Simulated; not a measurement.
Consider LaBr3 (space group P6_3/m, No. 176; a = 7.9249 Å, c = 4.4500 Å). Axes: x lies along a and z along c of the hexagonal cell.

One thing is altered: biaxial strain +4.36 %, plane normal [001], relaxed out of plane (Cartesian); in-plane vectors clamped, the third vector and the atoms free.

Levels (PAW): PBEsol (420 eV, spin-orbit coupling left out); r2SCAN (500 eV, scalar-relativistic without spin-orbit coupling); HSE06 (420 eV, no spin-orbit coupling).

One geometry, relaxed with PBEsol, under each level:

```tsv
level	band gap	lowest conduction level above the VBM at special points	pressure
PBEsol	3.06 eV	Γ 3.06 eV; A 3.08 eV; L 3.11 eV; H 3.12 eV	-0.72 GPa
r2SCAN	3.60 eV	Γ 3.60 eV; A 3.63 eV; L 3.67 eV; H 3.68 eV	1.37 GPa
HSE06	4.41 eV	Γ 4.41 eV; A 5.56 eV; L 5.55 eV	–
```

Single points use the geometry relaxed with PBEsol. Their cutoffs differ, which shifts pressures a little. No phonon test of stability was made.
